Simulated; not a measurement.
# Pressure series in Ba2TiO4

The parent structure is Ba2TiO4 (space group P4/mmm, No. 123; a = 3.928 Å, c = 8.544 Å; a cell from a computed database, its experimental status unchecked).

Cell and atoms are relaxed at each pressure.

Level of theory: r2SCAN+rVV10 (PAW, without spin-orbit coupling).

Notes on the quantities. enthalpy: H = E + PV relative to the base's energy.

| case | density | enthalpy | width of the top valence band |
|---|---|---|---|
| base | 4.87 g/cm³ | – | 0.27 eV |
| pressure 0.3 GPa | 5.03 g/cm³ | +0.03 eV/atom | 0.29 eV |
| pressure 0.7 GPa | 5.16 g/cm³ | +0.08 eV/atom | 0.32 eV |
| pressure 1.5 GPa | 5.33 g/cm³ | +0.17 eV/atom | 0.37 eV |
| pressure 3 GPa | (withheld) | +0.32 eV/atom | (withheld) |
| pressure 5 GPa | 5.73 g/cm³ | +0.53 eV/atom | 0.53 eV |
| pressure 7.5 GPa | 5.90 g/cm³ | +0.77 eV/atom | 0.61 eV |
| pressure 10 GPa | 6.05 g/cm³ | +1.01 eV/atom | 0.69 eV |

### Question
What belongs in the blanks?

### Answer

- pressure 3 GPa, density: 5.54 g/cm³
- pressure 3 GPa, width of the top valence band: 0.45 eV

The levels and masses belong to the bands next to the band gap. Load acts through the strain it causes; cell and atoms are relaxed under it. Stability against distortions was not tested. No other phases were tried under pressure. All final runs are without spin polarisation.
